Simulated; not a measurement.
**P, point defects**

Consider a 32-atom supercell of P in the black-P type structure (space group Cmce, No. 64; a = 3.350 Å, b = 9.898 Å, c = 3.827 Å; layered, stacked along the Cartesian y axis) at its relaxed geometry. At this level the cell shrinks strongly along c (from 4.376 Å at the start) and the host is a metal, whereas real black phosphorus is a semiconductor with a longer c axis. The defects below are those of this collapsed host.

One neutral defect a cell, atoms relaxed at fixed cell.

The values are results of PBEsol-D3(BJ)/PAW, no spin-orbit coupling, not measurements.

| change | pressure | largest displacement of a host atom from its site in the perfect cell |
|---|---|---|
| perfect supercell | 0.0 GPa | – |
| P vacancy | -1.4 GPa | 0.86 Å |
| P interstitial (started 1.84 Å from the nearest host atom) | 1.1 GPa | 0.64 Å |
| Al on a P site | -0.1 GPa | 0.15 Å |

In so small a cell the defect repeats every 8 to 10 Å: this is an ordered compound, not a dilute defect. The final runs are not spin-polarised.
